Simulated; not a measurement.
S on the 1x1 (0001) surface of hcp Ru, one in a 2x1 cell, started at the site 'hollow Ru-Ru-Ru'

Calculation: PBE (plane waves to 420 eV, PAW).

Model: 9-atom slab, 6.3 Å thick at the start under the adsorbate (thin: gaps and levels are the slab's own), 6x12x1 mesh, Fermi-Dirac 0.1 eV, dipole correction, 4 atoms held, the rest relaxed; symmetry of the start imposed; no spin, no spin-orbit, no U, no dispersion correction. At the end it is bonded to 3 Ru. In PBE this state lies 0.12 eV over the lowest of the starts that converged ('bridge Ru-Ru (span 2.7 Å)').

```json
{
 "adsorption energy against ⅛ S8(g)": "-1.91 eV",
 "work_function_of_the_top_face": "4.95 eV",
 "change_of_the_work_function": "-0.045 eV",
 "change_of_the_step_from_the_bottom_to_the_top_vacuum_level_against_the_clean_slab": "-0.026 eV",
 "energy_released_by_relaxation": "0.47 eV",
 "height of the binding atom over the mean of the host atoms within 0.3 Å of the top one": "1.718 Å",
 "nearest_host_atoms_of_the_binding_atom": "Ru at 2.31 Å, Ru at 2.32 Å, Ru at 2.32 Å",
 "largest_move_of_a_host_atom": "0.12 Å",
 "cost": "around 110 core-seconds (rough)"
}
```

A negative adsorption energy means that the adsorbate is more stable on the surface than in its reference.
